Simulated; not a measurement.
Base system: Ni3Si in the Cu3Au type structure (space group Pm-3m, No. 221; a = 3.4616 Å; not spin-polarised; relaxed with 0.1 eV smearing). Axes: x, y, z lie along the cube axes.

The values are results of PBEsol (PAW; 420 eV plane waves; no SOC), not measurements.

Base values:

| Property | Value |
|---|---|
| Shortest interatomic distance | 2.448 Å |
| Band gap | zero |

Modification: the cell is stretched by 1.67 % along z with no lateral relaxation, atoms relaxed at fixed cell.

### Question
What happens to the shortest interatomic distance?

### Answer
The shortest interatomic distance stays 2.448 Å.

### Question
How does this affect the energy relative to the base?

### Answer
The energy goes up by 3.2 meV/atom.

### Question
How does this affect the stress?

### Answer
The stress (xx, yy, zz, yz, xz, xy; compression positive) amounts to (-2.8, -2.8, -5.8, 0.0, 0.0, 0.0) GPa.

### Question
What does the calculation give for the band gap after the change?

### Answer
The band gap stays zero.

The cells carry an imposed strain or load. Whether these cells are dynamically stable was not tested. Starting moments died away, wholly or in part, for the base; another magnetic solution may exist. All final runs are without spin polarisation. Ni3Si is a metal, so the zero gap is expected.
